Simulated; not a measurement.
Step 3 of a relaxation of a melt-quenched model of amorphous Si24O51B2. It is a model cell: composition and starting density were chosen by hand, and all elements were melted together.

```
CELL_PARAMETERS angstrom
     10.32340    -0.12749     0.27196
     -0.12749    10.36331     0.19221
      0.27196     0.19221    10.76015
ATOMIC_POSITIONS crystal
  Si 0.61958 0.37551 0.43703
  Si 0.61754 0.07453 0.95288
  Si 0.11299 0.62028 0.33304
  Si 0.73203 0.60218 0.82080
  Si 0.00156 0.95085 0.03092
  Si 0.51042 0.94420 0.19733
  Si 0.34825 0.46625 0.39715
  Si 0.97649 0.24826 0.02531
  Si 0.98024 0.15974 0.53934
  Si 0.62526 0.36716 0.98770
  Si 0.38868 0.44373 0.13351
  Si 0.81625 0.86008 0.94537
  Si 0.23953 0.55143 0.63996
  Si 0.12163 0.80877 0.51297
  Si 0.58960 0.91243 0.48158
  Si 0.25291 0.06507 0.58673
  Si 0.77634 0.32826 0.20497
  Si 0.89737 0.42840 0.42708
  Si 0.88029 0.95565 0.52827
  Si 0.00118 0.47810 0.83680
  Si 0.38206 0.95588 0.82621
  Si 0.11255 0.49396 0.07921
  Si 0.26732 0.88230 0.09226
  Si 0.49519 0.71423 0.68034
  O  0.97746 0.84225 0.57103
  O  0.59418 0.04470 0.10374
  O  0.87556 0.54669 0.77420
  O  0.47525 0.57566 0.15505
  O  0.35583 0.97314 0.17900
  O  0.71863 0.97048 0.89501
  O  0.96097 0.32839 0.88957
  O  0.17571 0.68543 0.59022
  O  0.10410 0.77176 0.36747
  O  0.51290 0.78171 0.53839
  O  0.74497 0.89009 0.49086
  O  0.34538 0.37520 0.27258
  O  0.64804 0.47714 0.87768
  O  0.47522 0.35283 0.04360
  O  0.97105 0.88551 0.89439
  O  0.53661 0.79557 0.15474
  O  0.07429 0.58675 0.19368
  O  0.37154 0.15205 0.51671
  O  0.88967 0.39732 0.28041
  O  0.29311 0.03010 0.72756
  O  0.00784 0.54220 0.43137
  O  0.55788 0.03466 0.56948
  O  0.84756 0.21947 0.12060
  O  0.45087 0.82698 0.77465
  O  0.31574 0.73482 0.11950
  O  0.28437 0.91320 0.94358
  O  0.26755 0.59116 0.34870
  O  0.11230 0.89514 0.11926
  O  0.22442 0.93126 0.51534
  O  0.26791 0.48644 0.05247
  O  0.55202 0.95226 0.34046
  O  0.74798 0.45729 0.47767
  O  0.66004 0.29277 0.31186
  O  0.13054 0.48351 0.73995
  O  0.12884 0.15803 0.58313
  O  0.38233 0.59871 0.68911
  O  0.07131 0.34095 0.10227
  O  0.03202 0.10539 0.00364
  O  0.50363 0.47904 0.42114
  O  0.71273 0.41965 0.09921
  O  0.48607 0.05880 0.87711
  O  0.04182 0.55615 0.95951
  O  0.66351 0.22621 0.93478
  O  0.85436 0.90075 0.08906
  O  0.75978 0.71537 0.92044
  O  0.63873 0.66216 0.71513
  O  0.87700 0.07095 0.63391
  O  0.27310 0.44067 0.53583
  O  0.95716 0.05862 0.42310
  O  0.57223 0.26306 0.53901
  O  0.94480 0.30784 0.51301
  B  0.50077 0.15023 0.54066
  B  0.44146 0.70198 0.14222
```

These are PBE, scalar-relativistic without spin-orbit coupling (plane waves to 420 eV, PAW) values and carry that method's errors. Sampling: the zone centre alone; Fermi-Dirac width 0.02 eV; no spin polarisation.

Q: Give the forces on the atoms.

A: 
```tsv
atom	Fx	Fy	Fz
Si1	-0.05	-0.05	-0.07
Si2	-0.08	0.04	0.08
Si3	0.02	0.11	-0.07
Si4	0.15	-0.14	0.01
Si5	-0.01	-0.04	-0.02
Si6	0.06	-0.04	-0.10
Si7	-0.11	-0.01	0.04
Si8	0.02	0.03	-0.06
Si9	0.15	-0.06	-0.03
Si10	-0.01	-0.01	-0.16
Si11	-0.11	0.08	-0.02
Si12	0.02	-0.06	0.02
Si13	-0.02	0.02	0.05
Si14	0.05	0.09	-0.04
Si15	0.07	0.05	0.19
Si16	-0.06	-0.10	-0.13
Si17	0.02	0.03	-0.04
Si18	0.04	-0.04	0.04
Si19	-0.05	0.03	0.00
Si20	-0.05	0.05	-0.15
Si21	-0.05	0.03	0.01
Si22	0.03	0.07	0.01
Si23	-0.01	0.00	-0.05
Si24	-0.01	0.05	-0.12
O25	-0.04	-0.04	0.01
O26	-0.03	0.01	-0.01
O27	0.06	0.04	0.08
O28	0.04	0.07	-0.09
O29	-0.02	0.00	0.05
O30	0.02	-0.01	0.02
O31	-0.02	-0.01	0.07
O32	0.04	-0.02	-0.05
O33	0.05	-0.06	0.03
O34	-0.05	-0.09	0.13
O35	0.17	0.05	-0.14
O36	-0.01	-0.04	-0.06
O37	-0.27	0.07	0.11
O38	0.04	-0.15	0.14
O39	0.01	0.02	-0.02
O40	-0.03	-0.03	0.01
O41	0.09	-0.05	0.00
O42	0.05	0.05	-0.05
O43	-0.10	0.02	0.07
O44	0.05	-0.08	-0.03
O45	0.00	-0.02	0.02
O46	-0.06	0.10	-0.18
O47	-0.10	-0.11	0.09
O48	0.02	0.04	0.02
O49	0.05	0.02	-0.07
O50	0.06	-0.01	0.04
O51	-0.02	0.02	0.04
O52	-0.06	0.00	0.01
O53	-0.11	-0.02	0.09
O54	0.01	-0.03	0.05
O55	-0.08	0.02	0.02
O56	0.05	0.04	0.02
O57	-0.04	0.05	-0.07
O58	0.00	-0.07	0.03
O59	-0.23	-0.02	0.16
O60	-0.02	0.00	0.03
O61	-0.02	0.02	-0.09
O62	0.00	0.01	0.04
O63	0.07	0.01	-0.05
O64	0.18	-0.04	-0.01
O65	0.08	-0.03	-0.11
O66	0.03	-0.07	0.04
O67	0.06	0.07	-0.03
O68	0.00	0.00	0.01
O69	-0.03	0.19	-0.05
O70	0.04	0.00	0.00
O71	-0.01	-0.02	0.00
O72	0.00	0.06	-0.05
O73	0.02	0.02	0.02
O74	0.13	0.00	0.22
O75	-0.04	-0.02	-0.06
B76	-0.02	-0.09	0.01
B77	-0.02	-0.02	0.14
```
(forces in eV/Å)
